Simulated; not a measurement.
Troubleshooting the program: a failed run on LiMg₆Ti (P1, 8 atoms in the cell). The aim is a self-consistent single point with DFT, PBEsol, plane waves, PAW files made with PBE.

The input file:

Input:
```yaml
# LiMg6Ti
crystal:
  lattice:
    - [5.026300, 0.000000, 0.000000]
    - [0.000000, 3.133700, 5.469775]
    - [0.000000, -3.133700, 5.469775]
  atoms:
    - { symbol: Li, position: [0.500779, 0.656812, 0.672662] }
    - { symbol: Mg, position: [-0.004643, 0.829806, 0.337454] }
    - { symbol: Mg, position: [0.001647, 0.356129, 0.813415] }
    - { symbol: Mg, position: [0.003430, 0.337117, 0.347459] }
    - { symbol: Mg, position: [0.493006, 0.676407, 0.155015] }
    - { symbol: Mg, position: [0.500717, 0.145209, 0.678510] }
    - { symbol: Mg, position: [0.501237, 0.171881, 0.166751] }
    - { symbol: Ti, position: [0.003827, 0.826649, 0.828745], spin: 1.0 }
basis:
  ecutwfc: 65.0
kpoints:
  mp_grid: { grid: [3, 3, 3] }
hamiltonian:
  xc: pbesol
  pseudopotentials: { paw: { folder: ./paw }, kind: paw }
magnetization:
  spin_polarized: true
scf:
  occupations: { method: gaussian, width: 0.05 }
output:
  forces: true
  eigenvalues: true
  stress: true
```

Log, with long lists cut:

```
SCF iter   1: F=—  HF=-12268.619829 eV  |F-HF|=—  |Δ(HF+E_count)|=         —  Δρ=6.69e-1 (↑6.69e-1 ↓6.63e-1)  dr2=1.79e3  dr2_m=4.61e-1  M=0.105 μB ∫|m|=0.202 μB  β_m=0.30  ethr=3.10e-3  ⟨swp⟩=9.3  Hψ=5583  notcnv=0
Mixer restart at iter 1: flushing history
all-band conjugate gradients solve this SCF's bands
preconditioner: auto → none
   [... lines left out ...]
SCF iter  19: F=—  HF=-10597.372508 eV  |F-HF|=—  |Δ(HF+E_count)|=  6.55e-10  Δρ=4.55e-7 (↑3.92e-7 ↓4.55e-7)  dr2=3.85e-10  dr2_m=2.43e-10  M=0.000 μB ∫|m|=0.000 μB  β_m=0.55  ethr=3.52e-12  ⟨swp⟩=8.5  Hψ=4952  notcnv=0
SCF iter  20: F=-10597.372508 eV  HF=-10597.372508 eV  |F-HF|=2.07e-10  |Δ(HF+E_count)|=  7.19e-10  Δρ=2.71e-7 (↑2.71e-7 ↓1.75e-7)  dr2=4.13e-10  dr2_m=4.44e-11  M=-0.000 μB ∫|m|=0.000 μB  ethr=1.00e-12  ⟨swp⟩=2.0  Hψ=2116  notcnv=0
Error: refused after 20 iterations: one_centre_occupation = 2.03e0 (threshold 2.00e0); read on the Mg atom at site 4 (counted from 0), in its partial waves of l = 1. The loop had accepted its state. The figure is how many electrons the atom's PAW partial-wave expansion lays in one spin orbital inside its sphere. Of a state that the partial waves describe, at an atom whose sphere does not reach far into another's, it is at most what a level can hold: about one, and more with the corrected tetrahedra; the threshold leaves room over one. Most likely the run has filled a ghost state, a level that the dataset's projectors bind and the atom lacks (a dataset that is sound under one [...]
```

Q: Find the mistake and give the fix.

A: The fault is a basis or grid far too coarse for these potentials. The error of an incomplete plane-wave basis or grid does not cancel at such settings. To fix it, restore the cutoff that the potentials need and check convergence. The run ended without a result after 20 iterations.

An input that runs soundly differs in these lines (not the only fix; some lines may just follow from the change or write a value another way):
```diff
-basis:
-  ecutwfc: 65.0
```

With that input, the run converged in 12 iterations: free energy E − TS (on the zero of these files) -14148.0452 eV; Fermi level (on the code's own zero) 5.88 eV; pressure -0.90 GPa; largest force (vector length) 0.400 eV/Å; size of the cell's spin moment 1.32 μB (DFT, PBEsol, plane waves, PAW files made with PBE).

On the sound input: the starting cell comes from a database of computed structures (which also holds hypothetical and non-ambient phases and stackings), without a prior relaxation at this level. Its atoms were displaced at random from the sites of space group no. 38. With one magnetic atom in the cell only a parallel order is possible. The program's pressure includes its estimate of the finite-basis (Pulay) stress. Without a gap this mesh is coarse (it stands for a supercell whose shortest vector is 15 Å).
